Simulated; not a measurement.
```
BeS
1.0
    0.01388     2.43431     2.43431
    2.43431     0.01388     2.43431
    2.44819     2.44819     0.00000
Be S
1 1
Direct
  0.00056   0.00056   0.99944
  0.24944   0.24944   0.25056
```

No spin polarisation.

The values are results of r2SCAN (plane waves to 500 eV, PAW, scalar-relativistic without spin-orbit coupling), not measurements. Γ-centred 12×12×12 mesh, Fermi–Dirac width 0.05 eV.

**Question.** What is the computed smallest direct gap?

**Answer.** 6.11 eV.

**Question.** Predict the band gap.

**Answer.** 3.54 eV.

**Question.** Estimate the pressure (mean of the normal stresses, compression positive).

**Answer.** 0.01 GPa.

**Question.** Estimate the gap character.

**Answer.** Indirect, Γ → X.

The cells carry an imposed strain or load. Stability against distortions was not tested. The cell was made from BeS in the zinc blende structure (space group F-43m, No. 216) by this change: tensor shear ε_xy = +0.57 %.

The program is an electronic-structure code.
